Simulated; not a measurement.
A calculation on PbI2 (R-3m, No. 166, 6 atoms in the cell; start mp-540789) returned lattice constant a 4.675 Å, lattice parameter c 47.033 Å, bulk modulus 2.09 GPa, cohesive energy 2.53 eV/atom.

Task: Which level of theory produced these numbers?
A) LDA
B) r²SCAN
C) PBE
D) PBEsol

Result: C, PBE

The others give: LDA 4.464 Å, 40.942 Å, 16.6 GPa, 3.10 eV/atom; PBEsol 4.540 Å, 42.591 Å, 8.33 GPa, 2.78 eV/atom; r²SCAN 4.626 Å, 43.997 Å, 7.77 GPa, 2.55 eV/atom.

Unless a cell is named, each level is at its own relaxed cell (LDA 39.26, PBE 49.45, PBEsol 42.24, r²SCAN 45.29 Å³/atom).

Caveats: PbI2 is a layered crystal whose layers are held together largely by van der Waals forces, and no dispersion correction was added at any level, so c and the bulk modulus depend strongly on the functional; the bulk modulus is −V dP/dV from two relaxed cells at ±2 % in volume (LDA, PBEsol, r²SCAN, PBE); the relaxation could not lower the start's symmetry, so the cell can be a saddle point above a distorted one (LDA, PBEsol, r²SCAN, PBE). The program's density-functional and Hartree–Fock values are scalar-relativistic unless marked +SOC, with PAW data made under PBE.

A start named mp-… is a Materials Project structure, which need not be a measured phase.
